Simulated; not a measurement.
```
CELL_PARAMETERS angstrom
      4.02460     0.00000     0.00000
      0.00000     4.02460     0.00000
      0.00000     0.00000    39.09446
ATOMIC_POSITIONS crystal
  Sr 0.00000 0.00000 0.99972
  O  0.50000 0.50000 0.99976
  Ti 0.50000 0.50000 0.04944
  O  0.50000 0.00000 0.04944
  O  0.00000 0.50000 0.04944
  Sr 0.00000 0.00000 0.09909
  O  0.50000 0.50000 0.09909
  Ti 0.50000 0.50000 0.14874
  O  0.50000 0.00000 0.14874
  O  0.00000 0.50000 0.14874
  Sr 0.00000 0.00000 0.19845
  O  0.50000 0.50000 0.19842
  Ti 0.50000 0.50000 0.24799
  O  0.50000 0.00000 0.24730
  O  0.00000 0.50000 0.24730
  Pb 0.00000 0.00000 0.29823
  O  0.50000 0.50000 0.29823
  Ti 0.50000 0.50000 0.34834
  O  0.50000 0.00000 0.34834
  O  0.00000 0.50000 0.34834
  Pb 0.00000 0.00000 0.39851
  O  0.50000 0.50000 0.39851
  Ti 0.50000 0.50000 0.44865
  O  0.50000 0.00000 0.44865
  O  0.00000 0.50000 0.44865
  Pb 0.00000 0.00000 0.49880
  O  0.50000 0.50000 0.49880
  Ti 0.50000 0.50000 0.54894
  O  0.50000 0.00000 0.54894
  O  0.00000 0.50000 0.54894
  Pb 0.00000 0.00000 0.59909
  O  0.50000 0.50000 0.59909
  Ti 0.50000 0.50000 0.64923
  O  0.50000 0.00000 0.64923
  O  0.00000 0.50000 0.64923
  Pb 0.00000 0.00000 0.69938
  O  0.50000 0.50000 0.69938
  Ti 0.50000 0.50000 0.74953
  O  0.50000 0.00000 0.74953
  O  0.00000 0.50000 0.74953
  Pb 0.00000 0.00000 0.79966
  O  0.50000 0.50000 0.79967
  Ti 0.50000 0.50000 0.84983
  O  0.50000 0.00000 0.84983
  O  0.00000 0.50000 0.84983
  Pb 0.00000 0.00000 0.89994
  O  0.50000 0.50000 0.89994
  Ti 0.50000 0.50000 0.95018
  O  0.50000 0.00000 0.95088
  O  0.00000 0.50000 0.95088
```

All values below come from PBE (plane waves to 420 eV, PAW). Spin–orbit coupling is left out; the runs are not spin-polarised; with elements this heavy it can move edges by tenths of an eV. Its k-point mesh 6×6×1, Fermi–Dirac width 0.01 eV.

This cell holds two materials in layers. Name them, and give its gap.

A (001) superlattice of 3 unit cells of SrTiO3 and 7 of PbTiO3 (both in the cubic perovskite type), in-plane lattice that of KTaO3; the cell holds Sr3O30Ti10Pb7 (PbTiO3 held in this type, which need not be the stable form; untilted and non-polar, as the cell's symmetry holds it, where a distortion can lie lower).
- strain of bulk SrTiO3 held on this lattice, in plane and along the normal: +2.24 %, then -1.30 %
- strain of bulk PbTiO3 held on this lattice, in plane and along the normal: +1.46 %, then -1.16 %
- PBE gap of the superlattice over the mesh and listed points off it: 1.65 eV
